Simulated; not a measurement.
Cl on the 1x1 (101) (indexed on the two-atom tetragonal cell) surface of TiAl (cut with top plane Al + Ti), one in a 1x1 cell, energies for each (14.0 Å²). Energies are against ½ Cl2(g), without zero-point or thermal terms; each row is named by its start.

Level of theory: PBE (plane waves to 420 eV, PAW).

Slab: 9 atoms, 7.1 Å thick at the start under the adsorbate (thin: gaps and levels are the slab's own); k 10x6x1, smearing 0.1 eV, dipole-corrected; 4 atoms held, the rest relaxed; each run with such symmetry as its start has; no spin, no spin-orbit, no U, no dispersion correction.

A negative adsorption energy means that the adsorbate is more stable on the surface than in its reference. Heights count from the host atoms within 0.3 Å of the top one.

```
starting site                           E_ads (eV)  height (Å)  nearest host atom (Å)  bonded to  Δ work function (eV)  lateral drift (Å)
--------------------------------------  ----------  ----------  ---------------------  ---------  --------------------  -----------------
top Al                                       -2.64        1.81                Ti 2.44    Al + Ti                 -0.03                1.7
top Ti                                           ?        1.99                Ti 2.28         Ti                     ?                1.0
hollow Al-Ti-Ti over Al at depth 2.4 Å           ?        1.77                Al 2.42    Al + Ti                     ?                0.3
hollow Al-Ti-Ti over Al at depth 4.7 Å       -2.64        1.81                Ti 2.44    Al + Ti                 -0.04                0.0
```

**Question.** Fill in the missing entries.

**Answer.** 
- top Ti, E_ads (eV): -2.00
- top Ti, Δ work function (eV): 0.73
- hollow Al-Ti-Ti over Al at depth 2.4 Å, E_ads (eV): -2.34
- hollow Al-Ti-Ti over Al at depth 2.4 Å, Δ work function (eV): -0.21
